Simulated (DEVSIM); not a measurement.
System: GaP n+/n-/n+ resistor, at 300 K.

Layer 1 from the left is GaP, thickness (μm) 0.660, Nd (cm⁻³) 2e17, τn (s) 2.6e-7, τp (s) 2.6e-7. Layer 2 from the left is GaP, thickness (μm) 2.30, Nd (cm⁻³) 2.3e15, τn (s) 2.6e-7, τp (s) 2.6e-7. Layer 3 from the left is GaP, thickness (μm) 0.220, Nd (cm⁻³) 4.9e18, τn (s) 2.6e-7, τp (s) 2.6e-6.

Left contact: ohmic. Right contact: ohmic. Voltage is applied to the left contact. Recombination: SRH at mid-gap. Mobility is constant in doping.

This is a model device: material constants are rounded textbook-type values typed into the input, and sizes, dopings and lifetimes were drawn at random. Values at 300 K.

GaP: gap (eV) 2.26, affinity (eV) 3.8, permittivity 11.1, Nc (cm⁻³) 1.8e19, Nv (cm⁻³) 1.9e19, μn (cm²/Vs) 250, μp (cm²/Vs) 150.

Model (solved in DEVSIM): 1D drift-diffusion, Boltzmann statistics, complete ionisation; no tunnelling, impact ionisation, image-force lowering or self-heating.

Q: What does the simulation give for the dark forward voltage at 100 A/cm²?

A: dark forward voltage at 100 A/cm² 0.224 V.
